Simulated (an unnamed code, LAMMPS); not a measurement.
Ge sphere of 99 atoms, radius 0.80 nm, coherent in Si, 5x5x5 cubic cells at the host's lattice parameter

Cell 27.35 × 27.35 × 27.35 Å, Si901Ge99, 1000 atoms. Prepared with Tersoff's 1989 multicomponent potential (SiCGe.tersoff) run with LAMMPS: minimisation. 

That structure was relaxed on with PBE, support functions at accuracy medium on the grid of 370 eV run with the unnamed code. Basis: localised support functions (accuracy medium) on a full density matrix. k-points: zone centre alone; occupations: Fermi-Dirac, 0.010 eV; spin polarisation not allowed. Scalar-relativistic, no spin-orbit coupling.

### Question
What does DFT change in the classical structure?

### Answer
The energy falls by 0.8 meV an atom over 3 steps; atoms move by 0.008 Å root mean square, 0.02 Å at most.
```tsv
quantity	classical minimum	after DFT steps
4-fold atoms (%)	100.0	100.0
spread of bond angles (°)	0.8	0.9
```
